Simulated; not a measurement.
A bare Ru wire along [0001], 13 atoms a period, stretched and compressed along its axis from its relaxed period of 4.213 Å, atoms relaxed at each length.

Method: PBE (plane waves to 420 eV, PAW). Mesh 1×1×14. No spin polarisation, so a magnetic state wasn't tested. Isolated but for its images some 11 Å away. An idealised model, cut from the bulk lattice. It keeps the symmetry and period of its start, so it need not be a minimum against all distortions. Buckling under compression is shut out by symmetry and the short period. Energies are free energies at a Fermi–Dirac width of 0.05 eV, from the unstrained cell.

```tsv
strain (%)	energy (meV a period)	axial force (nN)
-3.0	+106	-2.83
-1.5	+25	-1.34
0.0	0	+0.02
+1.5	+25	+1.27
+3.0	+101	+2.53
+6.0	+246	+4.47
```

The slope of the force at zero strain is 87 nN.
